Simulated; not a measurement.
O on the 1x1 (0001) surface of hexagonal WC (cut with top plane W), one in a 1x1 cell, energies for each (7.4 Å²). Energies are against ½ O2(g), without zero-point or thermal terms; each row is named by its start.

Host crystal: hexagonal WC, a metal or without a clear band gap (PBE).

Calculation: PBE (plane waves to 420 eV, PAW).

Problem. Which site binds most strongly?
A) top W
B) over C at depth 1.4 Å
C) hollow W-W-W

Solution. B, over C at depth 1.4 Å. Adsorption energies: over C at depth 1.4 Å -4.43 eV; hollow W-W-W -3.65 eV; top W -2.29 eV.
